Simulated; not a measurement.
**(GaP)1/(InP)19 zinc blende (001) superlattice on GaP**

A (001) superlattice of 1 double layers of GaP and 19 of InP (both in the zinc blende type), in-plane lattice that of GaP; the cell holds Ga1P20In19.

The numbers are results of PBE (plane waves to 420 eV, PAW), not measurements. No spin–orbit coupling; PBE gaps are too small against experiment. Its k-point mesh 6×6×1, Fermi–Dirac width 0.01 eV.

| Property | Result |
|---|---|
| period | 63.69 Å |
| in-plane lattice vector | 3.894 Å |
| strain of bulk InP held on this lattice, in plane and along the normal | -7.59 %, then +7.70 % |
| PBE gap of the superlattice over the mesh and listed points off it | 0.48 eV |

```xyz
40
Lattice="3.8939 0.0000 0.0000 0.0000 3.8939 0.0000 0.0000 0.0000 63.6905" Properties=species:S:1:pos:R:3 pbc="T T T"
Ga     0.0000     0.0000     0.0000
P      1.9469     0.0000     1.3650
In     1.9469     1.9469     2.9821
P      0.0000     1.9469     4.5842
In     0.0000     0.0000     6.1880
P      1.9469     0.0000     7.7919
In     1.9469     1.9469     9.3959
P      0.0000     1.9469    10.9997
In     0.0000     0.0000    12.6035
P      1.9469     0.0000    14.2073
In     1.9469     1.9469    15.8109
P      0.0000     1.9469    17.4146
In     0.0000     0.0000    19.0181
P      1.9469     0.0000    20.6216
In     1.9469     1.9469    22.2251
P      0.0000     1.9469    23.8285
In     0.0000     0.0000    25.4319
P      1.9469     0.0000    27.0353
In     1.9469     1.9469    28.6386
P      0.0000     1.9469    30.2420
In     0.0000     0.0000    31.8453
P      1.9469     0.0000    33.4486
In     1.9469     1.9469    35.0519
P      0.0000     1.9469    36.6553
In     0.0000     0.0000    38.2586
P      1.9469     0.0000    39.8620
In     1.9469     1.9469    41.4655
P      0.0000     1.9469    43.0689
In     0.0000     0.0000    44.6724
P      1.9469     0.0000    46.2760
In     1.9469     1.9469    47.8796
P      0.0000     1.9469    49.4833
In     0.0000     0.0000    51.0870
P      1.9469     0.0000    52.6908
In     1.9469     1.9469    54.2947
P      0.0000     1.9469    55.8987
In     0.0000     0.0000    57.5026
P      1.9469     0.0000    59.1063
In     1.9469     1.9469    60.7084
P      0.0000     1.9469    62.3256
```
